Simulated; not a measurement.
```xyz
16
Lattice="-3.1681 0.0016 -5.2102 3.1699 0.0016 -5.2114 3.1689 -5.4894 0.0011" Properties=species:S:1:pos:R:3 pbc="T T T"
Ge     0.0078    -1.8460    -7.7960
Si    -0.0049    -1.8401    -2.5914
Si     1.5798    -4.5548    -7.8106
Ge     1.5922    -4.5631    -2.5916
Ge    -1.5842    -0.9151    -5.2077
Ge     1.5850    -0.9148    -5.1773
Si    -0.0012    -3.6545    -5.1860
Si     3.1710    -3.6559    -5.2182
C      0.0044    -1.8872    -5.8222
C      3.1657    -1.8838    -5.8867
C      1.5804    -4.5113    -5.8729
C      4.7588    -4.5174    -5.8121
C      1.5413    -0.8870    -3.1787
C      1.6300    -0.9357    -8.4299
C      3.2132    -3.6872    -3.3083
C      3.1274    -3.6348    -8.4771
```

Methods: PBE (plane waves to 420 eV, PAW); PBE with spin-orbit coupling (plane waves to 420 eV, PAW); HSE06 (plane waves to 420 eV, PAW). Geometries and values that name no level are of the first. Values not marked SOC have no spin–orbit coupling; PBE gaps are too small against experiment. Its k-point mesh 5×5×4, Fermi–Dirac width 0.01 eV. HSE06 ran on meshes of its own (3×3×3); its edges and gaps are taken over the mesh and over extra points off it, mostly where PBE has its edges.

### Question
Give the composition and order of this alloy cell, and its volume, bond lengths and gap.

### Answer
A 16-atom cell of (Si,Ge)C started in the wurtzite structure, site fractions Si 0.500, Ge 0.500, short-range order -0.17 in the first shell of the mixed sites (0 is random, a negative value favours unlike neighbours), space group P1 at the end.
The volume per atom is 11.33 Å³. The C–Ge bonds is 1.982 Å on average, from 1.961 to 2.007 (16). The C–Si bonds is 1.910 Å on average, from 1.878 to 1.938 (16) and the PBE gap over the mesh and listed points off it comes out as 2.27 eV. The HSE06 gap (3×3×3 mesh) comes out as 3.18 eV and the PBE+SOC gap over the mesh and listed points off it is 2.27 eV.
